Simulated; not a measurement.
```
CELL_PARAMETERS angstrom
      3.39603     0.00000     0.00000
     -1.69801     2.94104     0.00000
      0.00000     0.00000    33.30764
ATOMIC_POSITIONS crystal
  In 0.00000 0.00000 0.00000
  In 0.33333 0.66667 0.08337
  In 0.00000 0.00000 0.16656
  In 0.33333 0.66667 0.25000
  In 0.00000 0.00000 0.33344
  In 0.33333 0.66667 0.41663
  In 0.00000 0.00000 0.50000
  In 0.66667 0.33333 0.58337
  In 0.00000 0.00000 0.66656
  In 0.66667 0.33333 0.75000
  In 0.00000 0.00000 0.83344
  In 0.66667 0.33333 0.91663
```

Method: PBE (plane waves to 420 eV, PAW). No spin–orbit coupling. Its k-point mesh 27×27×4, Fermi–Dirac width 0.1 eV.

**Question.** This stack holds a planar fault. Which, and at what energy?

**Answer.** 2 × I1 fault in 2H of In (in a parent form that need not be the stable one), layers chhhhhchhhhh; about -5 mJ/m² each.
